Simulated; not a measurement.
A computed series for PbSe: response to strain

The parent structure is PbSe in the rock salt structure (space group Fm-3m, No. 225; a = 6.1778 Å). Axes: x, y, z lie along the cube axes.

Strains are applied to the cell and any free atomic positions relax; under biaxial strain the out-of-plane vector relaxes too.

All numbers come from r2SCAN, no SOC.

Computed cases, in order: biaxial strain −3.89 %, plane normal [111], relaxed out of plane; biaxial strain −0.55 %, plane normal [111], relaxed out of plane; the unstrained base; biaxial strain +0.67 %, plane normal [111], relaxed out of plane.

Task: Between which two neighbouring cases does the band gap open or close?

Result: Between biaxial strain −3.89 %, plane normal [111], relaxed out of plane (zero) and biaxial strain −0.55 %, plane normal [111], relaxed out of plane (0.58 eV). The whole series: biaxial strain −3.89 %, plane normal [111], relaxed out of plane: zero; biaxial strain −0.55 %, plane normal [111], relaxed out of plane: 0.58 eV; the unstrained base: 0.66 eV; biaxial strain +0.67 %, plane normal [111], relaxed out of plane: 0.60 eV.

The mesh was chosen for an insulator and is coarse for the gapless case. Spin-orbit coupling, missing from the scalar runs, can matter with Pb. No phonon test of stability was made. All final runs are without spin polarisation. The zero or small gap of PbSe under biaxial strain −3.89 %, plane normal [111], relaxed out of plane can change with the level of theory.
